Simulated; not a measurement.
Input:

```
AlAs
1.0
    0.00000     2.83730     2.83730
    2.83730     0.00000     2.83730
    2.83730     2.83730     0.00000
Al As
1 1
Direct
  0.00000   0.00000   0.00000
  0.25000   0.25000   0.25000
```

All values below come from r2SCAN with spin-orbit coupling, rigid bands (plane waves, PAW). Geometry: cell and atoms relaxed with PBEsol.

Q: Predict the electron conductivity mass (n e² τ/σ) at 300 K, by direction if it differs.

A: 0.33 mₑ.

Q: Predict the hole conductivity mass (n e² τ/σ) at 300 K, by direction if it differs.

A: 0.59 mₑ.

Q: And the band gap?

A: 1.72 eV at this level; semilocal functionals usually fall short of the measured gap.

Rigid bands, one relaxation time for all states, no polarons. Geometry: cell and atoms relaxed with PBEsol.
